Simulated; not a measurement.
# Cu(Ga,Sc)O2: Cu4Ga3ScO8

A 16-atom cell of Cu(Ga,Sc)O2 started in the delafossite structure, site fractions Ga 0.750, Sc 0.250, short-range order -0.33 in the first shell of the mixed sites (0 is random, a negative value favours unlike neighbours), space group C2/m at the end, an ordered arrangement that its symmetry holds.

Levels used, each named beside its values: PBE (plane waves to 420 eV, PAW); HSE06 (plane waves to 420 eV, PAW). Geometries and values that name no level are of the first. No spin–orbit coupling; PBE gaps are too small against experiment. Its k-point mesh 5×4×4, Fermi–Dirac width 0.01 eV. HSE06 ran on meshes of its own (3×3×3); its edges and gaps are taken over the mesh and over extra points off it, mostly where PBE has its edges.

| Item | Result |
|---|---|
| volume per atom | 11.81 Å³ |
| Ga–O bonds | 2.030 Å on average, from 2.021 to 2.049 (18) |
| Cu–O bonds | 1.861 Å on average, from 1.860 to 1.861 (8) |
| O–Sc bonds | 2.108 Å on average, from 2.108 to 2.108 (6) |
| Cu–Sc distances between neighbouring layers (not bonds) | 3.425 Å on average, from 3.415 to 3.430 (6) |
| PBE gap over the mesh and a search of the zone | 1.04 eV |
| HSE06 gap (3×3×3 mesh) | 2.41 eV |

```yaml
crystal:
  lattice:
    - [3.07658, 5.33032, 0.00026]
    - [3.07785, -5.33105, 0.00000]
    - [-1.53874, -0.88840, -5.76158]
  atoms:
    - { symbol: Sc, position: [0.50000, 0.25000, 0.50000] }
    - { symbol: Ga, position: [0.50000, 0.75000, 0.50000] }
    - { symbol: Ga, position: [0.00000, 0.25000, 0.50000] }
    - { symbol: Ga, position: [0.00000, 0.75000, 0.50000] }
    - { symbol: Cu, position: [0.01062, 0.50531, 0.00024] }
    - { symbol: Cu, position: [0.98938, 0.99469, 0.99976] }
    - { symbol: Cu, position: [0.50000, 0.51594, 0.00000] }
    - { symbol: Cu, position: [0.50000, 0.98406, 0.00000] }
    - { symbol: O, position: [0.09478, 0.04739, 0.32276] }
    - { symbol: O, position: [0.10794, 0.55397, 0.32313] }
    - { symbol: O, position: [0.61391, 0.04745, 0.32272] }
    - { symbol: O, position: [0.61391, 0.56646, 0.32272] }
    - { symbol: O, position: [0.90522, 0.45261, 0.67724] }
    - { symbol: O, position: [0.89206, 0.94603, 0.67687] }
    - { symbol: O, position: [0.38609, 0.45255, 0.67728] }
    - { symbol: O, position: [0.38609, 0.93354, 0.67728] }
```
